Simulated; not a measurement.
A 96-atom cell of Gd on the Ga site in wurtzite GaN, charge 0, off equilibrium (a step of a relaxation). The numbers are results of PBE, PAW (plane waves to 420 eV), not measurements. 2×2×2 shifted k-points, spin-polarised from a moment of 7 μB. The relaxation began from host sites, with small random moves. Other starts of this defect can end lower.

```
96
Lattice="9.655 0.000 0.000 0.000 11.149 0.000 0.000 0.000 10.486" Properties=species:S:1:pos:R:3 pbc="T T T"
Gd    -0.054     1.855     5.268
Ga    -0.033     3.750     2.657
Ga     1.591     0.969     2.661
Ga     1.637     4.595     5.225
N     -0.041     1.818     1.956
N     -0.010     3.715     4.536
N      1.623     0.970     4.637
N      1.606     4.652     1.978
Ga    -0.005     1.864    10.489
Ga     0.030     3.675     7.894
Ga     1.650     0.902     7.898
Ga     1.613     4.651    10.490
N     -0.019     1.816     7.178
N      0.000     3.708     9.837
N      1.606     0.937     9.835
N      1.593     4.613     7.264
Ga     0.007     7.428     5.240
Ga    -0.007     9.289     2.624
Ga     1.614     6.508     2.613
Ga     1.648    10.194     5.279
N     -0.004     7.440     1.972
N     -0.047     9.277     4.560
N      1.605     6.505     4.603
N      1.618    10.222     1.973
Ga    -0.007     7.435    10.489
Ga     0.000     9.283     7.860
Ga     1.616     6.509     7.864
Ga     1.602    10.218    10.480
N     -0.003     7.425     7.214
N      0.001     9.282     9.839
N      1.611     6.512     9.840
N      1.574    10.227     7.265
Ga     3.277     1.853     5.231
Ga     3.220     3.717     2.611
Ga     4.821     0.924     2.622
Ga     4.820     4.642     5.244
N      3.226     1.853     1.976
N      3.252     3.684     4.557
N      4.827     0.923     4.601
N      4.830     4.640     1.966
Ga     3.223     1.864    10.489
Ga     3.222     3.724     7.861
Ga     4.836     0.925     7.862
Ga     4.830     4.638    10.488
N      3.197     1.808     7.191
N      3.218     3.722     9.831
N      4.835     0.929     9.832
N      4.835     4.640     7.214
Ga     3.218     7.433     5.250
Ga     3.227     9.289     2.617
Ga     4.828     6.507     2.611
Ga     4.826    10.226     5.235
N      3.215     7.430     1.981
N      3.216     9.297     4.589
N      4.835     6.509     4.593
N      4.832    10.228     1.974
Ga     3.220     7.425    10.489
Ga     3.223     9.289     7.855
Ga     4.824     6.511     7.865
Ga     4.828    10.218    10.493
N      3.217     7.433     7.208
N      3.221     9.292     9.829
N      4.832     6.511     9.841
N      4.827    10.222     7.208
Ga     6.446     1.833     5.188
Ga     6.439     3.711     2.627
Ga     7.989     0.928     2.639
Ga     7.988     4.633     5.250
N      6.440     1.850     1.970
N      6.382     3.700     4.614
N      8.002     0.968     4.608
N      8.038     4.649     1.971
Ga     6.441     1.866    10.482
Ga     6.432     3.723     7.866
Ga     8.104     0.914     7.866
Ga     8.040     4.647    10.478
N      6.393     1.818     7.210
N      6.435     3.715     9.847
N      8.041     0.936     9.840
N      7.990     4.664     7.207
Ga     6.432     7.427     5.236
Ga     6.437     9.295     2.612
Ga     8.039     6.505     2.624
Ga     8.041    10.218     5.301
N      6.439     7.424     1.975
N      6.435     9.282     4.595
N      8.041     6.506     4.588
N      8.038    10.220     1.969
Ga     6.445     7.434    10.480
Ga     6.442     9.285     7.867
Ga     8.055     6.505     7.864
Ga     8.044    10.216    10.492
N      6.434     7.427     7.222
N      6.441     9.299     9.840
N      8.039     6.499     9.841
N      8.068    10.177     7.181
```

Problem. Which atoms (counted from 1) feel the largest forces, and how much energy is released by the end of this relaxation?

Solution. 
| atom | Fx | Fy | Fz | size (eV/Å) |
|---|---|---|---|---|
| N13 | 0.76 | 0.35 | 7.83 | 7.87 |
| N71 | -4.71 | -3.99 | -2.50 | 6.66 |
| N7 | 4.26 | -2.95 | -1.81 | 5.49 |
| N6 | -0.04 | 5.24 | -0.51 | 5.27 |
| Gd1 | 1.48 | 0.56 | -2.07 | 2.60 |
| Ga84 | -0.36 | -0.21 | -1.56 | 1.61 |
Relaxation lowers the energy by 3.72 eV.
